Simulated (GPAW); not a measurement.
# Several settings converged on Be (P6_3/mmc, 2 atoms in the cell)

```xyz
2
Lattice="1.1393 -1.9733 0.0000 1.1393 1.9733 0.0000 0.0000 0.0000 3.5621" Properties=species:S:1:pos:R:3 pbc="T T T"
Be     1.1393     0.6578     0.8905
Be     1.1393    -0.6578     2.6716
```

Base method: PBE, GPAW PAW datasets PBE (gpaw-data 1.0.1) (plane waves; GPAW).

Base settings: mode = pw; ecut = 850 eV; xc = PBE; kpts = 8 8 5; mesh shift (steps) = 0 0 0; occupations.name = fermi-dirac; occupations.width = 0.1 eV; nbands = -10; convergence.forces = 0.001 eV/Å; symmetry.symmorphic = false.

The count of work is k-points × plane waves × bands × iterations; it is no time. 

**Zone-centre phonons against the mesh**

In this ladder: symmetry.symmorphic = default; symmetry.tolerance = default; convergence.density = 1e-05 e/electron; symmetry.point_group = false; displacement = 0.02 Å.

Frequencies are those of the unrelaxed cell, without the LO-TO term of polar crystals.

Only quantities that move along the ladder and can be compared are tabulated.

```csv
kpts,highest zone-centre frequency (cm⁻¹)
4 4 3,706.5
5 5 3,709.0
7 7 4,688.5
10 10 6,691.4
13 13 7,695.1
```

State of the highest zone-centre frequency at the end of the ladder: still drifting one way, by 6.6 cm⁻¹ over the last two steps, so the last step is no safe reference.

**The force threshold of a relaxation**

On Be (P-3m1, 2 atoms in the cell): one atom moved by 0.15 angstrom.

In this ladder: convergence.density = 1e-05 e/electron; optimizer = BFGS.

The mesh stays at the base's, so the ladder's end is converged at best in this setting alone.

Only quantities that move along the ladder and can be compared are tabulated.

```tsv
fmax	largest force left (eV/Å)	relaxation steps
0.2 eV/Å	0.0462	2
0.1 eV/Å	0.0462	2
0.05 eV/Å	0.0462	2
0.03 eV/Å	0.0008	3
0.02 eV/Å	0.0008	3
0.01 eV/Å	0.0008	3
0.005 eV/Å	0.0008	3
0.002 eV/Å	0.0008	3
0.001 eV/Å	0.0008	3
```

Coarsest fmax that holds the largest force left within 0.02 eV/Å of the last step, with all finer ones: 0.03 eV/Å; the step before is off by 0.045 eV/Å.

**The size of a vacancy's supercell**

On Be (P6_3/mmc, 4 atoms in the cell), and larger cells.

Steps: 2 x 1 x 1 supercell, one Be atom taken out, nothing relaxed; 2 x 2 x 1 supercell, one Be atom taken out, nothing relaxed; and so on, with the mesh thinned in proportion, as far as whole numbers allow. For a metal these meshes are coarse, so the scatter can come from the mesh as well as from the cell's size and shape.

Only quantities that move along the ladder and can be compared are tabulated.

```csv
atoms,unrelaxed vacancy energy (eV),count of work / last
4,1.178,0.23
8,1.542,0.13
16,1.225,0.29
24,1.140,1.3
36,1.570,1.0
```

Smallest size that holds the unrelaxed vacancy energy within 0.1 eV: not settled: the last two steps still differ by 0.43 eV, over half the tolerance, so the ladder does not show it.

On the base run: the starting cell has typed, rounded lattice constants, without a prior relaxation at this level. Its lattice was rescaled by up to half a per cent. Without a gap this mesh is coarse (it stands for a supercell whose shortest vector is 18 Å).
